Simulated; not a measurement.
Given:

```xyz
3
Lattice="3.9112 0.0000 0.0000 -1.9556 3.3872 0.0000 0.0000 0.0000 6.6865" Properties=species:S:1:pos:R:3 pbc="T T T"
Pb     0.0000     0.0000     0.0000
I      0.0000     2.2582     2.0378
I      1.9556     1.1291     4.6487
```

No spin polarisation.

All numbers come from r2SCAN+rVV10, PAW, 500 eV (no spin-orbit coupling). Settings: 8×8×5 k-points, 0.05 eV Fermi–Dirac smearing.

Q: Predict the hole mass, band gap and smallest direct gap.

A: The hole mass is 0.18 mₑ (at A) and the band gap comes out as 0.18 eV. The smallest direct gap is 2.17 eV.

Spin-orbit coupling, missing from the scalar runs, can matter with I and Pb. Load acts through the strain it causes; cell and atoms are relaxed under it. Effective masses come from finite differences of ±0.01 Å⁻¹. Whether these cells are dynamically stable was not tested. Competing high-pressure phases were not computed. The cell was made from PbI₂ in the CdI2 type structure (space group P-3m1, No. 164) by this change: pressure 15 GPa. The zero or small gap of PbI2 under pressure 15 GPa can change with the level of theory.
